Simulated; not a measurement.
How the smallest direct gap on the k points sampled of antifluorite Na2Te moves with the method

No measured value is used here.

| level (code) | value (eV) | cell (Å³/atom) |
|---|---|---|
| LDA | 2.06 | 29.98 |
| r²SCAN+rVV10 | 2.64 | 31.62 |
| G0W0@HSE06 | 3.93 | 32.81 |
| G0W0@r²SCAN | 3.82 | 32.81 |

Computed values are for a static lattice. Levels without +SOC have no spin–orbit coupling; where heavier elements are present it shifts gaps, mostly down, and can invert bands.  G0W0@HSE06: GW on a hybrid start was not checked against another program. Values are at the level's own equilibrium cell; G0W0@HSE06 at a fixed cell, not relaxed at this level and not confirmed as the measured one; G0W0@r²SCAN at a fixed cell, not relaxed at this level and not confirmed as the measured one. Cutoffs differ between the levels. The program's density-functional and Hartree–Fock values are scalar-relativistic unless marked +SOC, with PAW data made under PBE.

The program is a first-principles code.
